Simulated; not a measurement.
An input (PBE, scalar-relativistic without spin-orbit coupling):

Input:
```yaml
crystal:
  lattice:
    - [2.9645557881, 0, 0]
    - [-1.482277894, 2.5673806234, 0]
    - [0, 0, 3.1218285234]
  atoms:
    - { symbol: Ti, position: [0, 0, 0] }
    - { symbol: B, position: [0.6666666667, 0.3333333333, 0.5] }
    - { symbol: B, position: [0.3333333333, 0.6666666667, 0.5] }
basis: { ecutwfc: 420, ecutrho_ratio: 4, xc_grid: 2, fft_grid_basis: typed }
kpoints: { mp_grid: { grid: [18, 18, 14] } }
hamiltonian:
  xc: pbe
  dispersion: none
  pseudopotentials: { kind: paw }
scf: { occupations: { method: fermi_dirac, width: 0.05 } }
relax: { f_tol: 0.01, max_steps: 60, cell: { stress_tol: 0.02, p_target: 30 } }
output: { forces: true, stress: true }
checkpoint: { write: state.ck, write_every: 1000 }
```

Q: Which symmetry and how many k-points will the program report, and about how many plane waves at Γ?

A: Space group P6/mmm (ITA 191) with 24 operations, k-points 296 of 4536, and 455 plane waves at Γ.

Load acts through the strain it causes; cell and atoms are relaxed under it. Whether these cells are dynamically stable was not tested. Competing high-pressure phases were not computed. All final runs are without spin polarisation. The cell was made from TiB2 (space group P6/mmm, No. 191) by this change: pressure 30 GPa.
